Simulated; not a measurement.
fcc Yb was calculated with LDA (PAW).

Numerical settings: plane-wave cutoff 520 eV, 20×20×20 k mesh, Fermi–Dirac smearing 0.025 eV (set by the program), no spin polarisation, scalar-relativistic PAW data made under PBE.

Computed at the level's own relaxed cell.

Hill averages of the elastic tensor: K = 24.2 GPa, G = 9.1 GPa. The crystal is extremely anisotropic at this level: the Voigt and Reuss bounds on G are 16.2 and 1.9 GPa. Volume 29.662 Å³/atom, mean atomic mass 173.040 u.

**Question.** Work out the density, the sound velocities of a polycrystal and the elastic Debye temperature at this level.

**Answer.** ρ = 1.66054 × 173.040/29.662 = 9.687 g/cm³. v_l = √[(K + 4G/3)/ρ] = 1.937 km/s and v_t = √(G/ρ) = 0.969 km/s. The mean follows from 3/v_m³ = 1/v_l³ + 2/v_t³: v_m = 1.087 km/s. Θ_D = (ħ/k_B) v_m (6π²/V)^(1/3) = 76.38 K Å s/km × 1.087 × 1.2592 Å⁻¹ = 105 K, counting all atoms of the cell. With bounds on G so far apart, this is only a rough estimate. The LDA cell is also much too small, so the density is far above that of real ytterbium.

The program is a quantum-chemistry and plane-wave code.
